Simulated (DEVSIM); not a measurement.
Device: Mo/Ta2O5/SiO2/p-Si capacitor, at 300 K.

```csv
layer (left to right),material,thickness (nm),Na (cm⁻³)
1,Ta2O5,5.70,-
2,SiO2,1.40,-
3,Si,7400,6.1e15
```

Metal gate on the left, work function 4.6 eV. Fixed charge at the semiconductor interface -5.9e11 cm⁻² (in units of +e); interface traps 2.4e12 cm⁻² eV⁻¹, uniform in energy, neutral level at 0.5 of the gap above the valence band.

The device is made up for the run: typed textbook-type constants, with dimensions and the other settings drawn at random. Values at 300 K.

| parameter | Ta2O5 | SiO2 | Si |
|---|---|---|---|
| gap (eV) | 4.4 | 9 | 1.124 |
| affinity (eV) | 3.3 | 0.9 | 4.05 |
| permittivity | 24 | 3.9 | 11.7 |
| Nc (cm⁻³) | - | - | 2.86e19 |
| Nv (cm⁻³) | - | - | 3.1e19 |

Model (solved in DEVSIM): 1D Poisson equation in equilibrium, Boltzmann statistics, complete ionisation; no quantum confinement or tunnelling. Metal contacts follow the ideal Schottky-Mott rule: no Fermi-level pinning, no interface dipoles.

The interface trap density was swept, all else fixed.

```json
[
 {"interface trap density (cm^-2 eV^-1)": "0", "minimum of the low-frequency capacitance (μF/cm²)": "0.0302", "flat-band voltage (V)": "-0.29", "threshold voltage (band bending 2φF) (V)": "0.42"},
 {"interface trap density (cm^-2 eV^-1)": "1e10", "minimum of the low-frequency capacitance (μF/cm²)": "0.0318", "flat-band voltage (V)": "-0.29", "threshold voltage (band bending 2φF) (V)": "0.42"},
 {"interface trap density (cm^-2 eV^-1)": "1e11", "minimum of the low-frequency capacitance (μF/cm²)": "0.0455", "flat-band voltage (V)": "-0.29", "threshold voltage (band bending 2φF) (V)": "0.42"},
 {"interface trap density (cm^-2 eV^-1)": "3e11", "minimum of the low-frequency capacitance (μF/cm²)": "0.0751", "flat-band voltage (V)": "-0.30", "threshold voltage (band bending 2φF) (V)": "0.43"},
 {"interface trap density (cm^-2 eV^-1)": "1e12", "minimum of the low-frequency capacitance (μF/cm²)": "0.170", "flat-band voltage (V)": "-0.33", "threshold voltage (band bending 2φF) (V)": "0.46"},
 {"interface trap density (cm^-2 eV^-1)": "2e12", "minimum of the low-frequency capacitance (μF/cm²)": "0.284", "flat-band voltage (V)": "-0.36", "threshold voltage (band bending 2φF) (V)": "0.49"},
 {"interface trap density (cm^-2 eV^-1)": "2.4e12", "minimum of the low-frequency capacitance (μF/cm²)": "[?]", "flat-band voltage (V)": "-0.38", "threshold voltage (band bending 2φF) (V)": "[?]"}
]
```

Task: Some entries are withheld; supply them.

Result: 
- 2.4e12, minimum of the low-frequency capacitance (μF/cm²): 0.324
- 2.4e12, threshold voltage (band bending 2φF) (V): 0.51
